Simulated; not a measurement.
Start of a relaxation of (GaSb)6/(InAs)6 zinc blende (001) superlattice on GaSb:

```
CELL_PARAMETERS angstrom
      4.39963     0.00000     0.00000
      0.00000     4.39963     0.00000
      0.00000     0.00000    37.05404
ATOMIC_POSITIONS crystal
  Ga 0.00000 0.00000 0.00000
  Sb 0.50000 0.00000 0.04184
  Ga 0.50000 0.50000 0.08368
  Sb 0.00000 0.50000 0.12551
  Ga 0.00000 0.00000 0.16735
  Sb 0.50000 0.00000 0.20919
  Ga 0.50000 0.50000 0.25103
  Sb 0.00000 0.50000 0.29287
  Ga 0.00000 0.00000 0.33471
  Sb 0.50000 0.00000 0.37654
  Ga 0.50000 0.50000 0.41838
  Sb 0.00000 0.50000 0.46022
  In 0.00000 0.00000 0.50189
  As 0.50000 0.00000 0.54338
  In 0.50000 0.50000 0.58488
  As 0.00000 0.50000 0.62637
  In 0.00000 0.00000 0.66787
  As 0.50000 0.00000 0.70936
  In 0.50000 0.50000 0.75086
  As 0.00000 0.50000 0.79235
  In 0.00000 0.00000 0.83385
  As 0.50000 0.00000 0.87534
  In 0.50000 0.50000 0.91684
  As 0.00000 0.50000 0.95833
```

Calculation: PBE (plane waves to 420 eV, PAW). Scalar-relativistic, without spin–orbit coupling. Its k-point mesh 7×7×1, Fermi–Dirac width 0.01 eV.

Held fixed: cell quantities a, b, angles; free forces relaxed under 0.02 eV/Å.

What does it relax into, and how much energy is released?

The energy falls by 0.240 eV, and the end has space group Pmm2, which the start had and the run cannot lower.

```
CELL_PARAMETERS angstrom
      4.39963     0.00000     0.00000
      0.00000     4.39963     0.00000
      0.00000     0.00000    37.07255
ATOMIC_POSITIONS crystal
  Ga 0.00000 0.00000 0.99736
  Sb 0.50000 0.00000 0.03912
  Ga 0.50000 0.50000 0.08078
  Sb 0.00000 0.50000 0.12263
  Ga 0.00000 0.00000 0.16442
  Sb 0.50000 0.00000 0.20623
  Ga 0.50000 0.50000 0.24807
  Sb 0.00000 0.50000 0.28987
  Ga 0.00000 0.00000 0.33177
  Sb 0.50000 0.00000 0.37351
  Ga 0.50000 0.50000 0.41552
  Sb 0.00000 0.50000 0.45689
  In 0.00000 0.00000 0.50492
  As 0.50000 0.00000 0.54629
  In 0.50000 0.50000 0.58801
  As 0.00000 0.50000 0.62934
  In 0.00000 0.00000 0.67090
  As 0.50000 0.00000 0.71228
  In 0.50000 0.50000 0.75379
  As 0.00000 0.50000 0.79520
  In 0.00000 0.00000 0.83668
  As 0.50000 0.00000 0.87812
  In 0.50000 0.50000 0.91954
  As 0.00000 0.50000 0.96138
```
